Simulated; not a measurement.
Worked calculations on one periodic cell of amorphous Al28O44Ge: Al28O44Ge, 73 atoms, volume 807.1 Å³, made by a melt-quench on the CHGNet potential and relaxed with DFT. O atoms were pushed apart under 1.9 Å during the dynamics, to hinder bonds among them. It is a model cell: composition and starting density were chosen by hand, and all elements were melted together. Cycles of charging were run to anneal it. Computed with PBE, scalar-relativistic without spin-orbit coupling (plane waves to 420 eV, PAW). Sampling: a 2×2×2 Γ-centred mesh; Fermi-Dirac width 0.02 eV; no spin polarisation. Its volume was held where the quench left it, its shape was free, and it stands at a mean pressure of 0.0 GPa with stress components up to 0.1 GPa; the relaxation ran on the zone centre alone. Its density went from a set 3.15 to 3.15 g/cm³. The cell is small and was quenched far faster than a real film, so it is one sample of the glass.

Problem. Count formal charges (Al +3, O -2, Ge +4). What does the count lead one to expect at the Fermi level, and what does the calculation give?

Solution. 28 × (+3) + 44 × (-2) + 1 × (+4) = 0. The charges balance, so the anion-derived valence states can be full and a gap can open. On this mesh the highest filled and lowest empty level lie 3.32 eV apart, the PBE gap of this cell, with a localised state at one edge or both.

Four energies for an added electron at PBE on the zone centre alone (charged cells in a uniform background, spin-polarised): neutral at the neutral geometry -44403.633 eV; charged at the neutral geometry -44395.113 eV; charged and relaxed -44395.183 eV; neutral at the charged geometry -44403.394 eV.

Problem. Find the two relaxation energies and their sum, the reorganisation energy.

Solution. On charging: -44395.113 − (-44395.183) = 0.070 eV. On discharging: -44403.394 − (-44403.633) = 0.239 eV. The sum is 0.309 eV. The carrier's level spreads over 37 of the 73 atoms' worth, more than a fifth of the atoms or a third of the atoms of its main element (six at least), and the sum is small, so it counts as a band carrier, whose relaxation energy shrinks as the cell grows. PBE's self-interaction favours spread-out carriers, so a hybrid can localise more.
